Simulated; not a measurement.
Starting structure for a constructed model of the (111) surface of fcc Cu, (√3x√3)R30° layer of Te, one a cell, in the other hollow (bottom of the slab: a bare face, its two planes held).

```
CELL_PARAMETERS angstrom
      3.85020     2.22291     0.00000
     -3.85020     2.22291     0.00000
      0.00000     0.00000    29.00000
ATOMIC_POSITIONS crystal
  Cu 0.00000 0.66667 0.27796
  Cu 0.33333 0.33333 0.27796
  Cu 0.66667 0.00000 0.27796
  Cu 0.00000 0.33333 0.35023
  Cu 0.33333 0.00000 0.35023
  Cu 0.66667 0.66667 0.35023
  Cu 0.00000 0.00000 0.42250
  Cu 0.33333 0.66667 0.42250
  Cu 0.66667 0.33333 0.42250
  Cu 0.00000 0.66667 0.49477
  Cu 0.33333 0.33333 0.49477
  Cu 0.66667 0.00000 0.49477
  Cu 0.00000 0.33333 0.56704
  Cu 0.33333 0.00000 0.56704
  Cu 0.66667 0.66667 0.56704
  Cu 0.00000 0.00000 0.63930
  Cu 0.33333 0.66667 0.63930
  Cu 0.66667 0.33333 0.63930
  Te 0.00000 0.33333 0.72204
```

Level of theory: PBE (plane waves to 420 eV, PAW).

Model: 19-atom slab, 12.9 Å thick at the start, 10x10x1 mesh, Fermi-Dirac 0.1 eV, dipole correction, 6 atoms held, the rest relaxed; held to the start's symmetry, so lower structures may exist; no spin, no spin-orbit, no U. Held atoms (counted from 1): 1, 2, 3, 4, 5, 6.

Task: Which atoms move most when this structure relaxes, how far, and what energy is gained?

Result: the energy falls by 0.42 eV. In PBE it is, or lies within 0.01 eV a 1x1 cell of, the lowest of the 2 structures of its composition computed so far; larger cells were not tried. Moves over a fifth of the largest (Å, atoms counted from 1):

| atom | Δx | Δy | Δz |
|---|---|---|---|
| Te19 | 0.00 | 0.00 | -0.38 |

Path of the relaxation:

```
step  E − E_final (eV)  largest force component (eV/Å)
----  ----------------  ------------------------------
1                0.417                           1.877
2                0.086                           1.007
3                0.040                           0.841
4                0.013                           0.282
5                0.000                           0.037
6                0.000                           0.002
```
